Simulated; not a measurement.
DFT, PBE, plane waves, the program's default PAW files, spin-polarised: bcc Fe, 1 atom, spin-polarised from a ferromagnetic start (3 μB on Fe). Basis and mesh were picked for this test and aren't claimed converged.

Input:
```yaml
crystal:
  lattice:
    - [-1.433, 1.433, 1.433]
    - [1.433, -1.433, 1.433]
    - [1.433, 1.433, -1.433]
  atoms:
    - { symbol: Fe, position: [0.0, 0.0, 0.0], spin: 3.0 }
kpoints:
  mp_grid: { grid: [20, 20, 20] }
hamiltonian:
  xc: pbe
  pseudopotentials: { kind: paw }
scf:
  occupations: { method: fermi_dirac, width: 0.1 }
  mixing: { algorithm: broyden, preconditioner: kerker }
output:
  forces: true
magnetization:
  spin_polarized: true
```

```bash
OMP_NUM_THREADS=8 DFT_TIMINGS=1 dft run --backend cpu --threads 8 --max-ram 200GiB --events-out run.ndjson --runs-dir run.runs --progress --plain run.yaml
```

The program reports k-points after symmetry: 256, bands at the start: 14, electrons: 16, plane waves at Γ: 225, cutoff (eV): 420, FFT grid: 18×18×18, symmetry operations: 48.

It runs on a single node (Arm Neoverse V2, 96 cores on 1 socket, no SMT, 1 L3 cache group).

On 8 threads this takes 1.4 s. Each time is the median wall time of two to five repeats, run one at a time on the otherwise empty machine; start-up is included. Processes are pinned to neighbouring cores unless said otherwise. The times hold for this build (release build for Arm (Neoverse V2), one process with threads). Scratch files lie in a memory file system.

**Question.** What should be changed to get the same answer (within 1.0 meV/atom in energy, 0.020 μB/atom in magnetization, 0.020 μB/atom in absolute magnetization) sooner? Keep to 8 cores.

**Answer.** Several could match; the one computed here: going from scf.mixing.algorithm = broyden, scf.mixing.preconditioner = kerker to scf.mixing.algorithm = auto (default), scf.mixing.preconditioner = none, one of the fastest among the values tried that keep the result.

```diff
-  mixing: { algorithm: broyden, preconditioner: kerker }
+  mixing: { preconditioner: none }
```

Time: 1.4 s to 1.1 s (1.3× as fast). The largest move is in band solves (diag): 0.60 s to 0.46 s. As resolved by the program: mixer Broyden against MSR1, preconditioner Kerker against none. SCF iterations go from 14 to 9; applications of H to a band go from 211052 to 150814. These two results differ by: energy under 0.001 meV/atom, magnetization under 0.001 μB/atom, absolute magnetization under 0.001 μB/atom. Others tried: scf.mixing.preconditioner = local_kerker, scf.mixing.algorithm = auto (default) (1.1 s); scf.mixing.preconditioner = auto (default), scf.mixing.algorithm = auto (default) (1.1 s); scf.mixing.preconditioner = kerker_dos, scf.mixing.algorithm = auto (default) (1.1 s); scf.mixing.preconditioner = kerker, scf.mixing.algorithm = auto (default) (1.1 s); scf.mixing.preconditioner = auto (default), scf.mixing.ndim = 16, scf.mixing.algorithm = auto (default) (1.1 s); scf.mixing.preconditioner = auto (default), scf.mixing.algorithm = msr1 (1.1 s); scf.mixing.preconditioner = ldos, scf.mixing.algorithm = auto (default) (1.1 s); scf.mixing.preconditioner = auto (default), scf.mixing.algorithm = broyden, scf.mixing.beta_mag = 0.3 (1.1 s); scf.mixing.preconditioner = auto (default), scf.mixing.ndim = 4, scf.mixing.algorithm = auto (default) (1.2 s); scf.mixing.preconditioner = auto (default), scf.mixing.algorithm = broyden, scf.mixing.beta = 0.7 (1.2 s); scf.mixing.preconditioner = kerker, scf.mixing.algorithm = broyden, scf.mixing.q_tf = 1.5 1/Å (1.2 s); scf.mixing.preconditioner = auto (default), scf.mixing.ndim = 16, scf.mixing.algorithm = anderson (1.2 s); scf.mixing.preconditioner = auto (default), scf.mixing.algorithm = broyden, scf.mixing.beta = 1 (1.2 s); scf.mixing.preconditioner = auto (default), scf.mixing.ndim = 4, scf.mixing.algorithm = anderson (1.3 s); scf.mixing.preconditioner = auto (default), scf.mixing.algorithm = anderson (1.3 s); scf.mixing.preconditioner = kerker, scf.mixing.algorithm = broyden, scf.mixing.q_tf = 0.5 1/Å (1.3 s); scf.mixing.preconditioner = auto (default), scf.mixing.algorithm = broyden, scf.mixing.beta = 0.3 (1.3 s); scf.mixing.preconditioner = auto (default), scf.mixing.algorithm = broyden (1.3 s); scf.mixing.preconditioner = none, scf.mixing.algorithm = broyden (1.3 s); scf.mixing.preconditioner = auto (default), scf.mixing.algorithm = broyden, scf.mixing.beta_mag = 2 (1.4 s); scf.mixing.preconditioner = auto (default), scf.mixing.algorithm = broyden, scf.mixing.beta = 0.1 (1.6 s); scf.mixing.preconditioner = auto (default), scf.mixing.ndim = 1, scf.mixing.algorithm = anderson (2.2 s). Repeats scatter by up to 9 %.
